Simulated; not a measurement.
Starting geometry of a relaxation of a model of amorphous Ge-Sb-Te (Ge₂₈Sb₂₈Te₇₀), as a machine-learned potential (CHGNet) left it. It is a model cell: composition and starting density were chosen by hand, and all elements were melted together.

```yaml
crystal:
  lattice:
    - [15.98781, 0.00000, 0.00000]
    - [0.00000, 15.98781, 0.00000]
    - [0.00000, 0.00000, 15.98781]
  atoms:
    - { symbol: Ge, position: [0.46145, 0.34093, 0.27873] }
    - { symbol: Ge, position: [0.23176, 0.14947, 0.14356] }
    - { symbol: Ge, position: [0.16878, 0.99780, 0.55997] }
    - { symbol: Ge, position: [0.78575, 0.37954, 0.88091] }
    - { symbol: Ge, position: [0.26668, 0.73445, 0.60064] }
    - { symbol: Ge, position: [0.63294, 0.29932, 0.05108] }
    - { symbol: Ge, position: [0.68030, 0.03203, 0.97610] }
    - { symbol: Ge, position: [0.63070, 0.07235, 0.38038] }
    - { symbol: Ge, position: [0.65181, 0.03201, 0.52672] }
    - { symbol: Ge, position: [0.81124, 0.91024, 0.67892] }
    - { symbol: Ge, position: [0.68959, 0.67975, 0.56580] }
    - { symbol: Ge, position: [0.58218, 0.49320, 0.76842] }
    - { symbol: Ge, position: [0.73372, 0.82459, 0.11882] }
    - { symbol: Ge, position: [0.57495, 0.75142, 0.34467] }
    - { symbol: Ge, position: [0.11669, 0.01744, 0.99340] }
    - { symbol: Ge, position: [0.10665, 0.52444, 0.54016] }
    - { symbol: Ge, position: [0.55657, 0.10282, 0.76728] }
    - { symbol: Ge, position: [0.55821, 0.87041, 0.65691] }
    - { symbol: Ge, position: [0.26064, 0.45873, 0.58933] }
    - { symbol: Ge, position: [0.27425, 0.90454, 0.86499] }
    - { symbol: Ge, position: [0.74261, 0.05007, 0.27584] }
    - { symbol: Ge, position: [0.26031, 0.66331, 0.13398] }
    - { symbol: Ge, position: [0.12714, 0.25055, 0.53344] }
    - { symbol: Ge, position: [0.31012, 0.53006, 0.72869] }
    - { symbol: Ge, position: [0.41657, 0.30209, 0.67995] }
    - { symbol: Ge, position: [0.94536, 0.41581, 0.08888] }
    - { symbol: Ge, position: [0.87480, 0.95903, 0.42586] }
    - { symbol: Ge, position: [0.45685, 0.70288, 0.79087] }
    - { symbol: Sb, position: [0.40248, 0.96539, 0.47228] }
    - { symbol: Sb, position: [0.83580, 0.71602, 0.36361] }
    - { symbol: Sb, position: [0.17101, 0.89221, 0.20242] }
    - { symbol: Sb, position: [0.00648, 0.80143, 0.18517] }
    - { symbol: Sb, position: [0.02178, 0.78629, 0.53888] }
    - { symbol: Sb, position: [0.25247, 0.40020, 0.17815] }
    - { symbol: Sb, position: [0.41088, 0.87466, 0.20946] }
    - { symbol: Sb, position: [0.10681, 0.08985, 0.77116] }
    - { symbol: Sb, position: [0.51484, 0.11388, 0.16850] }
    - { symbol: Sb, position: [0.73476, 0.56431, 0.19931] }
    - { symbol: Sb, position: [0.01398, 0.85350, 0.83690] }
    - { symbol: Sb, position: [0.19766, 0.47790, 0.97745] }
    - { symbol: Sb, position: [0.51907, 0.85457, 0.96520] }
    - { symbol: Sb, position: [0.46686, 0.23328, 0.84248] }
    - { symbol: Sb, position: [0.82997, 0.22634, 0.43759] }
    - { symbol: Sb, position: [0.04969, 0.28460, 0.28132] }
    - { symbol: Sb, position: [0.18307, 0.39400, 0.74254] }
    - { symbol: Sb, position: [0.72018, 0.15874, 0.76332] }
    - { symbol: Sb, position: [0.92408, 0.09900, 0.96674] }
    - { symbol: Sb, position: [0.93739, 0.59897, 0.85065] }
    - { symbol: Sb, position: [0.89474, 0.38514, 0.56607] }
    - { symbol: Sb, position: [0.88386, 0.66455, 0.59417] }
    - { symbol: Sb, position: [0.10855, 0.67446, 0.84518] }
    - { symbol: Sb, position: [0.44301, 0.59365, 0.22253] }
    - { symbol: Sb, position: [0.09157, 0.26446, 0.98614] }
    - { symbol: Sb, position: [0.51454, 0.44871, 0.51198] }
    - { symbol: Sb, position: [0.69356, 0.59897, 0.97793] }
    - { symbol: Sb, position: [0.69932, 0.32314, 0.29566] }
    - { symbol: Te, position: [0.34853, 0.46881, 0.32075] }
    - { symbol: Te, position: [0.43942, 0.88860, 0.79732] }
    - { symbol: Te, position: [0.35654, 0.51891, 0.06665] }
    - { symbol: Te, position: [0.86889, 0.75984, 0.75130] }
    - { symbol: Te, position: [0.90699, 0.64491, 0.20724] }
    - { symbol: Te, position: [0.19460, 0.86882, 0.01442] }
    - { symbol: Te, position: [0.35514, 0.03326, 0.12028] }
    - { symbol: Te, position: [0.27034, 0.59618, 0.49111] }
    - { symbol: Te, position: [0.16171, 0.71159, 0.26027] }
    - { symbol: Te, position: [0.19392, 0.83852, 0.48422] }
    - { symbol: Te, position: [0.39150, 0.76958, 0.05724] }
    - { symbol: Te, position: [0.92562, 0.01458, 0.80223] }
    - { symbol: Te, position: [0.51054, 0.09451, 0.94228] }
    - { symbol: Te, position: [0.59396, 0.94616, 0.11235] }
    - { symbol: Te, position: [0.52530, 0.59022, 0.90757] }
    - { symbol: Te, position: [0.35788, 0.39618, 0.82459] }
    - { symbol: Te, position: [0.96858, 0.21298, 0.57056] }
    - { symbol: Te, position: [0.81168, 0.31715, 0.72360] }
    - { symbol: Te, position: [0.64221, 0.32195, 0.46324] }
    - { symbol: Te, position: [0.23553, 0.24227, 0.28597] }
    - { symbol: Te, position: [0.26359, 0.28334, 0.02427] }
    - { symbol: Te, position: [0.86931, 0.64884, 0.00544] }
    - { symbol: Te, position: [0.29192, 0.97259, 0.32204] }
    - { symbol: Te, position: [0.49917, 0.17106, 0.34351] }
    - { symbol: Te, position: [0.54176, 0.93316, 0.34534] }
    - { symbol: Te, position: [0.56001, 0.61906, 0.45345] }
    - { symbol: Te, position: [0.15975, 0.90789, 0.73439] }
    - { symbol: Te, position: [0.07695, 0.45185, 0.19623] }
    - { symbol: Te, position: [0.68676, 0.97611, 0.79754] }
    - { symbol: Te, position: [0.02073, 0.43849, 0.93221] }
    - { symbol: Te, position: [0.68586, 0.78167, 0.95124] }
    - { symbol: Te, position: [0.36141, 0.33596, 0.52104] }
    - { symbol: Te, position: [0.08558, 0.05269, 0.15745] }
    - { symbol: Te, position: [0.76086, 0.53860, 0.81117] }
    - { symbol: Te, position: [0.87814, 0.36070, 0.31813] }
    - { symbol: Te, position: [0.82847, 0.97383, 0.06102] }
    - { symbol: Te, position: [0.00411, 0.87691, 0.35510] }
    - { symbol: Te, position: [0.75986, 0.19041, 0.94303] }
    - { symbol: Te, position: [0.95248, 0.95215, 0.58094] }
    - { symbol: Te, position: [0.57791, 0.45743, 0.23018] }
    - { symbol: Te, position: [0.77417, 0.87545, 0.29170] }
    - { symbol: Te, position: [0.29319, 0.66698, 0.83777] }
    - { symbol: Te, position: [0.11270, 0.66973, 0.66269] }
    - { symbol: Te, position: [0.70506, 0.18158, 0.17491] }
    - { symbol: Te, position: [0.61105, 0.70234, 0.18033] }
    - { symbol: Te, position: [0.02034, 0.45289, 0.67719] }
    - { symbol: Te, position: [0.24917, 0.07404, 0.88779] }
    - { symbol: Te, position: [0.39867, 0.73415, 0.32836] }
    - { symbol: Te, position: [0.57815, 0.34747, 0.65695] }
    - { symbol: Te, position: [0.76798, 0.52278, 0.58747] }
    - { symbol: Te, position: [0.98719, 0.62141, 0.44255] }
    - { symbol: Te, position: [0.10240, 0.38603, 0.42712] }
    - { symbol: Te, position: [0.12709, 0.63299, 0.02911] }
    - { symbol: Te, position: [0.62580, 0.72520, 0.71887] }
    - { symbol: Te, position: [0.51317, 0.09371, 0.59791] }
    - { symbol: Te, position: [0.43033, 0.81036, 0.56111] }
    - { symbol: Te, position: [0.21255, 0.22640, 0.69048] }
    - { symbol: Te, position: [0.46231, 0.56842, 0.65923] }
    - { symbol: Te, position: [0.47136, 0.28140, 0.10807] }
    - { symbol: Te, position: [0.89756, 0.10053, 0.32118] }
    - { symbol: Te, position: [0.95557, 0.24362, 0.10836] }
    - { symbol: Te, position: [0.77286, 0.12461, 0.58838] }
    - { symbol: Te, position: [0.96308, 0.84032, 0.00922] }
    - { symbol: Te, position: [0.99802, 0.22000, 0.83554] }
    - { symbol: Te, position: [0.75766, 0.55815, 0.37736] }
    - { symbol: Te, position: [0.76930, 0.42451, 0.06161] }
    - { symbol: Te, position: [0.14197, 0.11002, 0.43827] }
    - { symbol: Te, position: [0.69873, 0.86478, 0.54254] }
    - { symbol: Te, position: [0.59856, 0.35557, 0.89190] }
    - { symbol: Te, position: [0.32225, 0.04317, 0.61199] }
```

The numbers are results of PBE, scalar-relativistic without spin-orbit coupling, PAW (unnamed code default set, large-core Te) (plane waves to 420 eV), not measurements. Sampling: the zone centre alone; Fermi-Dirac width 0.05 eV; no spin polarisation. The cell may change its shape at fixed volume.

Neighbours within Ge-Ge 2.85 Å, Ge-Sb 3.11 Å, Ge-Te 3.18 Å, Sb-Sb 3.38 Å, Sb-Te 3.34 Å, Te-Te 3.31 Å count as bonded.

### Question
What does the relaxation do?

### Answer
The energy falls by 112 meV/atom in 57 steps, and the largest force component goes from 0.77 to 0.019 eV/Å. The run converged. Stress components of up to 1.4 GPa stay. Mean coordination at one set of cut-offs (metal atoms count anions alone where O, N, F or Cl are present): Ge 4.32 to 4.25, Sb 4.68 to 4.04, Te 3.34 to 3.14.

### Question
Which 12 atoms move most, and how (Å, apart from the cell's own change and a common shift)?

### Answer

```
atom      dx     dy     dz
-----  -----  -----  -----
Ge22   -0.31   0.17  -1.70
Te71   -0.62  -0.98   1.03
Ge20    0.50   0.79  -1.21
Te86   -1.48  -0.15  -0.15
Te91   -0.12   1.27   0.68
Ge28   -0.33  -0.55   1.26
Te82   -0.42   0.86   0.96
Te121  -0.23   1.29   0.12
Te117  -1.03   0.67   0.47
Ge17    1.16   0.46  -0.38
Sb53   -0.94  -0.61   0.65
Sb46    1.25  -0.02  -0.26
```
